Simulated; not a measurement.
Base system: ZnTe in the zinc blende structure (space group F-43m, No. 216; a = 6.066 Å).

Perturbation: every Zn is replaced by Cd, then cell and atoms are relaxed.

Levels (PAW): PBEsol (420 eV, no spin-orbit coupling); PBEsol+SOC (420 eV, noncollinear with spin-orbit coupling).

The geometry is relaxed with PBEsol.

| Property | Value |
|---|---|
| PBEsol electron mass | 0.055 mₑ (at Γ) |
| PBEsol gap character | direct at Γ |
| PBEsol lowest conduction level above the VBM at special points | Γ 0.65 eV; L 1.73 eV; X 2.51 eV; K 2.82 eV |
| PBEsol valence-band top at Γ | 0.00, 0.00, 0.00 eV |

With PBEsol+SOC at the same geometry, the electron mass changes from 0.055 mₑ (at Γ) to 0.041 mₑ (at Γ); the gap character remains direct at Γ; the lowest conduction level above the VBM at special points goes from Γ 0.65 eV; L 1.73 eV; X 2.51 eV; K 2.82 eV to Γ 0.38 eV; L 1.46 eV; X 2.23 eV; K 2.52 eV; the valence-band top at Γ (three highest Kramers pairs, from the VBM) goes from 0.00, 0.00, 0.00 eV to 0.00, 0.00, -0.87 eV. The threefold valence maximum splits by Δso ≈ 0.87 eV.

Single points use the geometry relaxed with PBEsol. Differences between runs with and without spin-orbit coupling are approximate. Spin-orbit coupling, missing from the scalar runs, can matter with Te. Masses are band curvatures over ±0.01 Å⁻¹ around the edge. Stability against distortions was not tested.
